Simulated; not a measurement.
**A computed series for SrZrO3: pressure series**

Consider SrZrO3 (space group Imma, No. 74; a = 5.7955 Å, b = 8.1350 Å, c = 5.8136 Å; a cell from a computed database, its experimental status unchecked).

Cell and atoms are relaxed at each pressure.

Calculations: PBEsol (PAW, scalar-relativistic without spin-orbit coupling).

Notes on the quantities. enthalpy: H = E + PV relative to the base's energy.

```tsv
change	electron mass	band gap	smallest direct gap	enthalpy
base	0.41 mₑ along a, 2.5 mₑ along b, 0.49 mₑ along c (at Γ)	3.59 eV	3.67 eV	–
pressure −2 GPa	0.41 mₑ along a, 2.6 mₑ along b, 0.49 mₑ along c (at Γ)	3.56 eV	3.65 eV	-0.17 eV/atom
pressure −1 GPa	0.41 mₑ along a, 2.5 mₑ along b, 0.49 mₑ along c (at Γ)	3.57 eV	3.66 eV	-0.09 eV/atom
pressure 0.3 GPa	0.41 mₑ along a, 2.5 mₑ along b, 0.49 mₑ along c (at Γ)	3.60 eV	3.67 eV	+0.03 eV/atom
pressure 0.7 GPa	0.41 mₑ along a, 2.5 mₑ along b, 0.49 mₑ along c (at Γ)	3.60 eV	3.67 eV	+0.06 eV/atom
pressure 1.5 GPa	0.41 mₑ along a, 2.4 mₑ along b, 0.49 mₑ along c (at Γ)	3.61 eV	3.68 eV	+0.13 eV/atom
pressure 3 GPa	0.41 mₑ along a, 2.4 mₑ along b, 0.49 mₑ along c (at Γ)	3.64 eV	3.69 eV	+0.25 eV/atom
pressure 5 GPa	0.41 mₑ along a, 2.4 mₑ along b, 0.49 mₑ along c (at Γ)	3.66 eV	3.71 eV	+0.42 eV/atom
pressure 7.5 GPa	0.41 mₑ along a, 2.3 mₑ along b, 0.48 mₑ along c (at Γ)	3.70 eV	3.72 eV	+0.63 eV/atom
pressure 10 GPa	0.41 mₑ along a, 2.2 mₑ along b, 0.48 mₑ along c (at Γ)	3.73 eV	3.73 eV	+0.83 eV/atom
```

Load acts through the strain it causes; cell and atoms are relaxed under it. Masses are band curvatures over ±0.01 Å⁻¹ around the edge. SrZrO3 is orthorhombic Pnma at room temperature; Imma is a high-temperature phase, kept here by symmetry in static calculations. No phonon test of stability was made, and competing phases, Pnma among them, were not computed.
